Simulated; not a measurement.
PbTiO3: pressure series

The parent structure is PbTiO$_{3}$ in the cubic perovskite structure (space group Pm-3m, No. 221; a = 3.967 Å).

Cell and atoms are relaxed at each pressure.

The values are results of PBE, spin-orbit coupling left out, earlier PAW set, not measurements.

```json
[
 {"variant": "base", "density": "8.06 g/cm³", "band gap": "1.66 eV"},
 {"variant": "pressure −2 GPa", "density": "7.97 g/cm³", "band gap": "1.67 eV"},
 {"variant": "pressure −1 GPa", "density": "8.02 g/cm³", "band gap": "1.67 eV"},
 {"variant": "pressure 3 GPa", "density": "?", "band gap": "1.64 eV"},
 {"variant": "pressure 15 GPa", "density": "8.68 g/cm³", "band gap": "1.56 eV"},
 {"variant": "pressure 30 GPa", "density": "9.18 g/cm³", "band gap": "1.45 eV"},
 {"variant": "pressure 50 GPa", "density": "9.75 g/cm³", "band gap": "1.28 eV"},
 {"variant": "pressure 75 GPa", "density": "10.35 g/cm³", "band gap": "1.08 eV"},
 {"variant": "pressure 100 GPa", "density": "?", "band gap": "0.87 eV"}
]
```

**Question.** Complete the table.

**Answer.** 
- pressure 3 GPa, density: 8.20 g/cm³
- pressure 100 GPa, density: 10.87 g/cm³

Spin-orbit coupling, missing from the scalar runs, can matter with Pb. Load acts through the strain it causes; cell and atoms are relaxed under it. No phonon test of stability was made. No other phases were tried under pressure. All final runs are without spin polarisation. Many cubic perovskites are stable only at high temperature; tilts and polar distortions were not tested. This is not the structure that PbTiO3 has at room temperature and ambient pressure.
